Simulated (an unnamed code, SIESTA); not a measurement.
One structure in several programs: CsI (P1, 2 atoms in the cell)

Self-consistent single point.

```xyz
2
Lattice="4.6652 0.0000 0.0000 0.0000 4.6652 0.0000 0.0000 0.0000 4.6652" Properties=species:S:1:pos:R:3 pbc="T T T"
Cs    -0.0101    -0.0171    -0.0014
I      2.3427     2.3497     2.3340
```

Shared settings, as the unnamed code writes them: kpoints.mp_grid.grid = 5 5 5; magnetization.spin_orbit = true; scf.occupations.method = fermi_dirac; scf.occupations.width = 0.05 eV. Potentials and cutoffs stand in the table.

```
code                                                                                                                                                         model  pressure (GPa)  largest force (eV/Å)  gap on the mesh (eV)       cutoff
------  ----------------------------------------------------------------------------------------------------------------------------------------------------------  --------------  --------------------  --------------------  -----------
SIESTA  GGA PBE with spin-orbit coupling, numerical atomic orbitals TZP, PseudoDojo PBE fully relativistic norm-conserving potentials (rewritten from UPF to PSML)               –                 0.029                 3.290  grid 400 Ry
unnamed                                                                                                            PBE with spin-orbit coupling, default PAW files            0.01                 0.021                 3.460      default
```

A dash marks a value that a program does not give, or that is left out as unsure.

Gaps are read on the mesh.

The spread over the programs that give each value: largest force within 0.008 eV/Å; gap on the mesh within 0.170 eV.

SIESTA uses small atom-centred bases, whose incompleteness enters pressures, forces and empty levels differently from a plane-wave cutoff.

The starting cell comes from a database of computed structures (which also holds hypothetical and non-ambient phases and stackings), without a prior relaxation at this level. Its atoms were displaced at random from the sites of space group no. 221.

Left out of this page: Elk (with a known weakness of the program).

Keys are those of the unnamed code.
